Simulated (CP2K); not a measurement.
## Variants of one calculation on Al₂ZnTe₄ (I-4, 7 atoms in the cell)

```yaml
crystal:
  lattice:
    - [7.20172, 0.00000, 0.00000]
    - [2.31473, 6.81959, 0.00000]
    - [-4.75823, -3.40980, 4.19492]
  atoms:
    - { symbol: Al, position: [0.25000, 0.75000, 0.50000] }
    - { symbol: Al, position: [0.50000, 0.50000, 0.00000] }
    - { symbol: Zn, position: [0.00000, 0.00000, 0.00000] }
    - { symbol: Te, position: [0.62731, 0.13188, 0.02299] }
    - { symbol: Te, position: [0.86812, 0.89111, 0.49543] }
    - { symbol: Te, position: [0.10889, 0.60432, 0.97701] }
    - { symbol: Te, position: [0.39568, 0.37269, 0.50457] }
```

Base run A: LDA (Pade form), GPW, DZVP-MOLOPT-SR-GTH basis, GTH-PADE potentials (GTH_POTENTIALS) (CP2K), self-consistent single point.

Its settings: CUTOFF = 600 Ry; REL_CUTOFF = 50 Ry; KPOINTS/SCHEME = MONKHORST-PACK 4 4 4; XC_FUNCTIONAL = PADE; Al/BASIS_SET = DZVP-MOLOPT-SR-GTH-q3; Al/POTENTIAL = GTH-PADE-q3; Zn/BASIS_SET = DZVP-MOLOPT-SR-GTH-q12; Zn/POTENTIAL = GTH-PADE-q12; Te/BASIS_SET = DZVP-MOLOPT-SR-GTH-q6; Te/POTENTIAL = GTH-PADE-q6; METHOD = GPW; EPS_DEFAULT = 1e-10; NGRIDS = 5; SCF_GUESS = ATOMIC; EPS_SCF = 1e-06; MAX_SCF = 100; ADDED_MOS = 8; MIXING/METHOD = BROYDEN_MIXING; MIXING/ALPHA = 0.3; MIXING/NBUFFER = 8.

The starting cell comes from a database of computed structures (which also holds hypothetical and non-ambient phases and stackings), without a prior relaxation at this level. Its lattice was rescaled by a random factor within 2.5 % of one. Spin-orbit coupling is off. Values carry the incompleteness of an atom-centred basis.

ΔF is the free energy per atom less that of run A. The gap on the mesh is taken only over the k-points that were run. The even Monkhorst-Pack meshes leave out Γ, so their gaps can lie well above the true gap, and the small change in run E needn't show how the true gap responds to compression.

Runs:
- B: KPOINTS/SCHEME: MONKHORST-PACK 4 4 4 → MONKHORST-PACK 2 2 2
- C: 3 x 1 x 1 supercell, mesh divided and rounded up; ADDED_MOS: 8 → 20; KPOINTS/SCHEME: MONKHORST-PACK 4 4 4 → MONKHORST-PACK 2 4 4
- D: CUTOFF: 600 Ry → 480 Ry
- E: lattice scaled by 0.97
- F: FULL_GRID: default → T
- G: KPOINTS/SYMMETRY: default → T; SYMMETRY_BACKEND: default → K290
- H: 1x1x1 supercell at the Gamma point; MAX_SCF: 100 → 30; ADDED_MOS: 8 → default; MIXING/METHOD: BROYDEN_MIXING → default; MIXING/ALPHA: 0.3 → default; MIXING/NBUFFER: 8 → default; MIXING/BETA: 1.5 1/bohr → default; and 3 further keys
- I: MIXING/METHOD: BROYDEN_MIXING → DIRECT_P_MIXING; MIXING/NBUFFER: 8 → default; MIXING/BETA: 1.5 1/bohr → default

```tsv
run	ΔF (meV/atom)	pressure (GPa)	largest force (eV/Å)	gap on the mesh (eV)	valence electrons	basis size
A	0.00	0.66	0.300	1.941	42	103
B	6.8	0.85	0.267	2.381	42	103
C	-0.08	0.66	0.301	1.918	126	309
D	0.00	0.66	0.300	1.941	42	103
E	55.0	6.67	0.847	1.874	42	103
F	0.00	0.66	0.300	1.941	42	103
G	0.00	0.66	0.300	1.941	42	103
H	249.1	1.14	0.673	1.731	42	103
I	0.00	0.66	0.300	1.941	42	103
```

Run C against A: The free energy stays essentially unchanged (within 1 meV/atom), the pressure stays at 0.66 GPa, the largest force moves little (0.300 to 0.301 eV/Å) and the gap on the mesh goes from 1.941 to 1.918 eV.

Run H against A: The free energy goes up by 249 meV/atom, the pressure goes from 0.66 to 1.14 GPa, the largest force goes from 0.300 to 0.673 eV/Å and the gap on the mesh goes from 1.941 to 1.731 eV.

Run B against A: The free energy rises by 6.8 meV/atom, the pressure goes from 0.66 to 0.85 GPa, the largest force goes from 0.300 to 0.267 eV/Å and the gap on the mesh goes from 1.941 to 2.381 eV.
